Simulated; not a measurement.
Consider Be in the hcp (Mg type) structure (space group P6_3/mmc, No. 194; a = 2.263 Å, c = 3.566 Å; relaxed with 0.1 eV smearing). Axes: x lies along a and z along c of the hexagonal cell.

(Cell as relaxed with PBE.)

Levels (PAW): PBE (420 eV, scalar-relativistic without spin-orbit coupling); r2SCAN (500 eV, no spin-orbit coupling).

Each level relaxes its own structure.

```tsv
base	PBE	r2SCAN
volume per atom	7.91 Å³	7.91 Å³
lattice parameter a	2.263 Å	2.262 Å
band gap	zero	zero
```

Perturbation: the symmetric strain tensor [-0.0046 -0.0218 -0.0019; -0.0218 0.0168 0.0089; -0.0019 0.0089 0.0015]; the atoms relax in the strained cell.

| quantity | PBE | r2SCAN |
|---|---|---|
| energy relative to the base (free energy F) | +9.3 meV/atom | +9.8 meV/atom |
| pressure (mean of the normal stresses, compression positive) | -1.4 GPa | -1.4 GPa |
| largest internal atomic displacement | 0.016 Å | 0.018 Å |

PBE's energy relative to the base lies 0.5 meV/atom below r2SCAN's; the two agree on the pressure. Neither level is exact; r2SCAN is the comparison here, not a measurement.

No phonon test of stability was made.
